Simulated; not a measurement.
The slab is alpha-Al2O3(0001), fully hydroxylated, (sqrt3 x sqrt3)R30 cell, 3 oxygen layers, lowest OH layer fixed; cell 8.3 x 8.3 Å at 120°; about 4 Å thick over the host's atoms, 18 atoms held. The numbers are results of PBE-D3(BJ) (plane waves to 420 eV, PAW), not measurements. Sampling: 1x1x1 k points. The slab states were run without spin polarisation. A thicker slab, a larger cell or a denser mesh can move such energies by a tenth of an eV or more. All energies are electronic energies at 0 K, without vibrations. Each state was relaxed from one prepared geometry.

One HCl a cell is brought to alpha-Al2O3(0001). Relaxed result near the molecule:

| atom | x (Å) | y (Å) | z (Å) |
|---|---|---|---|
| O(0) | 0.880 | 1.167 | 6.328 |
| O(1) | -1.695 | 2.839 | 6.170 |
| O(2) | 3.079 | 2.831 | 6.192 |
| O(4) | 0.841 | 4.140 | 6.143 |
| Al(10) | 2.415 | 1.409 | 5.305 |
| H(48) | 1.164 | 0.402 | 6.864 |
| H(49) | -0.722 | 2.885 | 6.181 |
| H(52) | 1.174 | 4.247 | 7.047 |
| H(53) | -1.298 | 0.471 | 7.074 |
| Cl(b0) | 0.411 | 2.536 | 8.919 |
| H(b1) | 0.632 | 2.041 | 7.680 |

**Question.** What is the adsorption energy against the free HCl and the slab before, and how much of it is dispersion?

**Answer.** -0.45 eV (negative: bound); the D3 term gives -0.23 eV of it. Its closest contacts to the rest of the cell: H(b1)...O(0) 1.63 Å, H(b1)...H(48) 1.91 Å, H(b1)...H(49) 2.19 Å.
